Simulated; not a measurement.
A (111) superlattice of 4 double layers of GaSb and 5 of InAs (both in the zinc blende type), in-plane lattice that of InP; the cell holds Ga4Sb4In5As5. The layers are 14.6 Å (GaSb) and 18.3 Å (InAs) thick, and the averaged potential energy of an electron has a slope of -1.0 MV/cm × e in GaSb.

These are PBE (plane waves to 420 eV, PAW) values and carry that method's errors. Spin–orbit coupling is left out. PBE gives neither GaSb nor InAs a gap at this strain, though both are semiconductors in reality, so charge can move between the layers and the slopes may differ from those of the real materials. Its k-point mesh 9×9×1, Fermi–Dirac width 0.01 eV.

Task: What slope does periodicity ask of InAs, and what drop builds up across GaSb?

Result: The potential must return over a period, so the slope in InAs is −(-1.0) × 14.6 / 18.3 = +0.8 MV/cm × e if the steps at the two interfaces cancel; the supercell shows +1.0. The drop across GaSb is 0.14 eV.
